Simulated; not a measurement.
## Band gap of cubic perovskite KZnF3 at several levels of theory

No measured value is used here.

| level (code) | value (eV) | cell (Å³/atom) |
|---|---|---|
| LDA | 3.62 (indirect) | 13.34 |
| BLYP | 3.93 (indirect) | 13.34 |
| PBE | 3.86 (indirect) | 13.34 |
| PBEsol | 3.71 (indirect) | 13.34 |
| PBE-D4 | 3.76 | 13.84 |
| rVV10 | 3.54 | 13.76 |
| r²SCAN | 4.62 (indirect) | 13.34 |
| r²SCAN+rVV10 | 4.62 | 13.07 |
| B3LYP (VWN-RPA form) | 6.50 (indirect) | 13.34 |
| PBE0 | 7.09 (indirect) | 13.34 |
| Hartree–Fock | 17.19 (indirect) | 13.34 |

Computed values are for a static lattice.  PBE-D4, rVV10, r²SCAN+rVV10: the gap is read on the k mesh or supercell of the run alone and can be too large. Values are at the measured cell; PBE-D4 at the level's own relaxed cell; rVV10 at the level's own relaxed cell; r²SCAN+rVV10 at the level's own equilibrium cell. Cutoffs and k meshes differ between the levels. The program's density-functional and Hartree–Fock values are scalar-relativistic unless marked +SOC, with PAW data made under PBE.

The program is a code for electronic structure.
